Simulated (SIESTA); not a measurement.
SIESTA run on CsI (P4mm, 2 atoms in the cell): relaxation of the atoms.

Method: SIESTA 5.4.2 with GGA PBEsol, numerical atomic orbitals DZP, PseudoDojo PBEsol standard norm-conserving potentials (rewritten from UPF to PSML).

The change in words: one atom moved by 0.15 angstrom; MD.TypeOfRun: default → CG; MD.Steps: default → 40; MD.MaxForceTol: default → 0.001 eV/Ang. Reference geometry:
```xyz
2
Lattice="4.5563 0.0000 0.0000 0.0000 4.5563 0.0000 0.0000 0.0000 4.5563" Properties=species:S:1:pos:R:3 pbc="T T T"
Cs     0.0000     0.0000     0.0000
I      2.2781     2.2781     2.2781
```

Reference input (self-consistent single point, DFT, GGA PBEsol, numerical atomic orbitals DZP, PseudoDojo PBEsol standard norm-conserving potentials (rewritten from UPF to PSML)): XC.functional = GGA; XC.authors = PBEsol; potentials = PseudoDojo PBEsol standard; PAO.BasisSize = DZP; PAO.EnergyShift = 0.01 Ry; MeshCutoff = 300 Ry; kgrid.MonkhorstPack = 6 6 6; OccupationFunction = FD; ElectronicTemperature = 10 meV; MaxSCFIterations = 150; SCF.Mixer.Method = Pulay; SCF.Mixer.Weight = 0.1. This run's input differs from it in these lines:

```diff
@@ -18,3 +18,3 @@
 %block AtomicCoordinatesAndAtomicSpecies
-     0.000000000    0.000000000    0.000000000  1
+     0.000000000    0.000000000    0.283463037  1
      4.305070122    4.305070122    4.305070122  2
@@ -41,2 +41,5 @@
 Diag.ParallelOverK           true
+MD.TypeOfRun                 CG
+MD.Steps                     40
+MD.MaxForceTol               0.001 eV/Ang
 WriteForces                  true
```

Output, abridged:

```
        iscf     Eharris(eV)        E_KS(eV)     FreeEng(eV)     dDmax    Ef(eV) dHmax(eV)
   scf:    1     -989.826469     -988.839997     -988.839997  0.460619 -2.737758  2.373938
   scf:    2     -988.936165     -988.888885     -988.888885  0.021759 -2.966674  2.024041
   scf:    3     -989.077478     -989.001480     -989.001480  0.075096 -4.120217  0.302297
   scf:    4     -989.002182     -989.002872     -989.002872  0.040441 -4.562248  0.279389
   scf:    5     -989.006086     -989.004601     -989.004601  0.012528 -4.398638  0.062880
   [... 2 lines left out ...]
   scf:    8     -989.004700     -989.004684     -989.004684  0.001135 -4.350998  0.004181
   scf:    9     -989.004684     -989.004684     -989.004684  0.000075 -4.351150  0.004501
   scf:   10     -989.004685     -989.004685     -989.004685  0.000155 -4.347901  0.000004
   scf:   11     -989.004685     -989.004685     -989.004685  0.000000 -4.347902  0.000003
SCF Convergence by DM+H criterion
max |DM_out - DM_in|         :     0.0000000765
max |H_out - H_in|      (eV) :     0.0000031897
SCF cycle converged after 11 iterations

Using DM_out to compute the final energy and forces

siesta: E_KS(eV) =             -989.0047

siesta: E_KS - E_eggbox =      -989.0047

siesta: Atomic forces (eV/Ang):
     1    0.000000    0.000000   -0.125634
     2   -0.000000   -0.000000    0.125517
   Tot   -0.000000   -0.000000   -0.000117
   Max    0.125634
   Res    0.072501    sqrt( Sum f_i^2 / 3N )
   Max    0.125634    constrained

Stress tensor Voigt[x,y,z,yz,xz,xy] (kbar):       -1.98       -1.98       -1.32        0.00        0.00        0.00
(Free)E + p*V (eV/cell)     -988.9008
Target enthalpy (eV/cell)     -989.0047

                        Begin CG opt. move =      1

   [... lines left out ...]
outcell: Cell volume (Ang**3)        :     94.5876
        iscf     Eharris(eV)        E_KS(eV)     FreeEng(eV)     dDmax    Ef(eV) dHmax(eV)
siesta: FreeEng =      -989.014093
siesta: Cell volume =         94.587571 Ang**3
siesta:           1.08120003          1.07381161  kBar
   [... lines left out ...]
               5s      5s      5py     5pz     5px     5py     5pz     5px
               5Pdxy   5Pdyz   5Pdz2   5Pdxz   5Pdx2-y2
   2  7.099   1.750   0.069   1.796   1.796   1.796  -0.044  -0.044  -0.044
              0.005   0.005   0.004   0.005   0.004

mulliken: Qtot =       16.000

Mulliken Atomic Populations:
Atom #   charge [q] valence [e]  Species
     1     0.098685    8.901315  Cs
     2    -0.098685    7.098685  I
 Total    -0.000000
```

The run converged. 

Summary of the result:
| Quantity | Result |
|---|---|
| Free energy E − TS | -989.0141 eV |
| Top of the valence band (on the code's own zero) | -5.60 eV |
| Gap on the k-point mesh | 3.56 eV |
| Pressure | 0.11 GPa |
| Relaxation steps | 2 |

The starting cell has typed, rounded lattice constants, without a prior relaxation at this level. Its lattice was rescaled by up to half a per cent. For this run, on top of that: one atom moved by 0.15 angstrom. Spin-orbit coupling is off. Values carry the incompleteness of an atom-centred basis. The basis of the alkali or alkaline-earth atoms may lack their empty d shell, which can raise the gap.
